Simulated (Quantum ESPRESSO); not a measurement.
Output of a Quantum ESPRESSO run (abridged):

```
     Message from routine setup:
     using ibrav=0 with symmetry is DISCOURAGED, use correct ibrav instead
     G-vector sticks info
     --------------------
     sticks:   dense  smooth     PW     G-vecs:    dense   smooth      PW
     Sum        1843    1843    511                52345    52345    7799

     bravais-lattice index     =            0
     lattice parameter (alat)  =       9.4472  a.u.
     unit-cell volume          =     596.2039 (a.u.)^3
     number of atoms/cell      =            2
     number of atomic types    =            2
     number of electrons       =        16.00
     number of Kohn-Sham states=           12
     kinetic-energy cutoff     =      75.0000  Ry
     charge density cutoff     =     300.0000  Ry
     scf convergence threshold =      1.0E-10
     mixing beta               =       0.5000
     number of iterations used =            8  plain     mixing
     Exchange-correlation= PBE
                           (   1   4   3   4   0   0   0)

     crystal axes: (cart. coord. in units of alat)
               a(1) = (   0.000000   0.707107   0.707107 )
               a(2) = (   0.707107   0.000000   0.707107 )
               a(3) = (   0.707107   0.707107   0.000000 )

     reciprocal axes: (cart. coord. in units 2 pi/alat)
               b(1) = ( -0.707107  0.707107  0.707107 )
               b(2) = (  0.707107 -0.707107  0.707107 )
               b(3) = (  0.707107  0.707107 -0.707107 )

     ./K.upf
     Pseudo is Norm-conserving + core correction, Zval =  9.0
     Using radial grid of 2222 points,  6 beta functions with:

     ./I.upf
     Pseudo is Norm-conserving + core correction, Zval =  7.0
     Using radial grid of 1188 points,  8 beta functions with:

     atomic species   valence    mass     pseudopotential
     K                 9.00    39.09830     K ( 1.00)
     I                 7.00   126.90450     I ( 1.00)

     48 Sym. Ops., with inversion, found

   Cartesian axes

     site n.     atom                  positions (alat units)
         1        K      tau(   1) = (   0.0000000   0.0000000   0.0000000  )
         2        I      tau(   2) = (   0.7071068   0.7071068   0.7071068  )

   Crystallographic axes

     site n.     atom                  positions (cryst. coord.)
         1        K      tau(   1) = (  0.0000000  0.0000000  0.0000000  )
         2        I      tau(   2) = (  0.5000000  0.5000000  0.5000000  )

     number of k points=     8  Fermi-Dirac smearing, width (Ry)=  0.0037
                       cart. coord. in units 2pi/alat
        k(    1) = (   0.0000000   0.0000000   0.0000000), wk =   0.0312500
        k(    2) = (   0.1767767   0.1767767  -0.1767767), wk =   0.2500000
        k(    3) = (  -0.3535534  -0.3535534   0.3535534), wk =   0.1250000
   [... 5 lines left out ...]

     Dense  grid:    52345 G-vectors     FFT dimensions: (  54,  54,  54)

     Initial potential from superposition of free atoms

     starting charge      15.9807, renormalised to      16.0000

     Self-consistent Calculation

     iteration #  1     ecut=    75.00 Ry     beta= 0.50
     Davidson diagonalization with overlap

---- Real-time Memory Report at c_bands before calling an iterative solver
            76 MiB given to the printing process from OS
            46 MiB allocation reported by mallinfo(arena+hblkhd)
------------------
     ethr =  1.00E-02,  avg # of iterations =  7.4

     Threshold (ethr) on eigenvalues was too large:
     Diagonalizing with lowered threshold

     Davidson diagonalization with overlap

---- Real-time Memory Report at c_bands before calling an iterative solver
            83 MiB given to the printing process from OS
            48 MiB allocation reported by mallinfo(arena+hblkhd)
------------------
     ethr =  1.74E-04,  avg # of iterations =  6.0

     total energy              =     -86.20140686 Ry
     estimated scf accuracy    <       0.02597866 Ry

     iteration #  2     ecut=    75.00 Ry     beta= 0.50
     Davidson diagonalization with overlap

---- Real-time Memory Report at c_bands before calling an iterative solver
            99 MiB given to the printing process from OS
            61 MiB allocation reported by mallinfo(arena+hblkhd)
------------------
     ethr =  1.62E-04,  avg # of iterations =  2.0

     total energy              =     -86.20606502 Ry
     estimated scf accuracy    <       0.00155216 Ry

     iteration #  3     ecut=    75.00 Ry     beta= 0.50
     Davidson diagonalization with overlap

---- Real-time Memory Report at c_bands before calling an iterative solver
           101 MiB given to the printing process from OS
            63 MiB allocation reported by mallinfo(arena+hblkhd)
------------------
     ethr =  9.70E-06,  avg # of iterations =  5.6

     total energy              =     -86.20651928 Ry
     estimated scf accuracy    <       0.00032192 Ry

   [... 4 blocks of this kind left out ...]

     iteration #  8     ecut=    75.00 Ry     beta= 0.50
     Davidson diagonalization with overlap

---- Real-time Memory Report at c_bands before calling an iterative solver
           108 MiB given to the printing process from OS
            71 MiB allocation reported by mallinfo(arena+hblkhd)
------------------
     ethr =  3.22E-11,  avg # of iterations =  4.2

     total energy              =     -86.20659500 Ry
     estimated scf accuracy    <          3.9E-09 Ry

     iteration #  9     ecut=    75.00 Ry     beta= 0.50
     Davidson diagonalization with overlap

---- Real-time Memory Report at c_bands before calling an iterative solver
           110 MiB given to the printing process from OS
            72 MiB allocation reported by mallinfo(arena+hblkhd)
------------------
     ethr =  2.41E-11,  avg # of iterations =  2.0

     End of self-consistent calculation

          k = 0.0000 0.0000 0.0000 (  6567 PWs)   bands (ev):

   -27.1360 -10.6231 -10.6231 -10.6231  -9.1325   1.3684   1.3684   1.3684
     5.3238   7.8742   7.8742   7.8742

     occupation numbers
     1.0000   1.0000   1.0000   1.0000   1.0000   1.0000   1.0000   1.0000
     0.0000   0.0000   0.0000   0.0000

          k = 0.1768 0.1768-0.1768 (  6525 PWs)   bands (ev):

   -27.1350 -10.7005 -10.6243 -10.6243  -8.9915   0.6120   1.1930   1.1930
     6.4189   7.9435   8.4815   8.4816

     occupation numbers
     1.0000   1.0000   1.0000   1.0000   1.0000   1.0000   1.0000   1.0000
     0.0000   0.0000   0.0000   0.0000

   [... 6 blocks of this kind left out ...]

     the Fermi energy is     3.4804 ev

!    total energy              =     -86.20659500 Ry
     estimated scf accuracy    <          2.5E-11 Ry
     smearing contrib. (-TS)   =       0.00000000 Ry
     internal energy E=F+TS    =     -86.20659500 Ry

     The total energy is F=E-TS. E is the sum of the following terms:
     one-electron contribution =     -29.64145302 Ry
     hartree contribution      =      19.14708595 Ry
     xc contribution           =     -20.82312230 Ry
     ewald contribution        =     -54.88910564 Ry

     convergence has been achieved in   9 iterations

     Forces acting on atoms (cartesian axes, Ry/au):

     atom    1 type  1   force =    -0.00000000   -0.00000000    0.00000000
     atom    2 type  2   force =     0.00000000    0.00000000    0.00000000

     Total force =     0.000000     Total SCF correction =     0.000000

          total   stress  (Ry/bohr**3)                   (kbar)     P=        5.58
   0.00003791   0.00000000   0.00000000            5.58        0.00        0.00
   0.00000000   0.00003791   0.00000000            0.00        5.58        0.00
   0.00000000   0.00000000   0.00003791            0.00        0.00        5.58

   JOB DONE.
```

Task: Reconstruct the input of this run.

Result: Other spellings and defaults could give the same log, and not every line can be read from it. The input that was run (DFT, PBE, plane waves, PseudoDojo standard norm-conserving (PBE) pseudopotentials):

```fortran
&control
    calculation = 'scf'
    prefix = 'pwscf'
    outdir = './tmp/'
    pseudo_dir = './'
    verbosity = 'high'
    tprnfor = .true.
    tstress = .true.
/
&system
    ibrav = 0
    celldm(1) = 9.44720377
    nat = 2
    ntyp = 2
    ecutwfc = 75
    occupations = 'smearing'
    smearing = 'fd'
    degauss = 0.0036749
/
&electrons
    conv_thr = 1e-10
    mixing_beta = 0.5
/
ATOMIC_SPECIES
K     39.0983  K.upf
I    126.9045  I.upf
CELL_PARAMETERS alat
   0.00000000     0.70710678     0.70710678
   0.70710678     0.00000000     0.70710678
   0.70710678     0.70710678     0.00000000
ATOMIC_POSITIONS crystal
K     0.00000000    0.00000000    0.00000000
I     0.50000000    0.50000000    0.50000000
K_POINTS automatic
4 4 4  0 0 0
```

The starting cell has typed, rounded lattice constants, without a prior relaxation at this level.
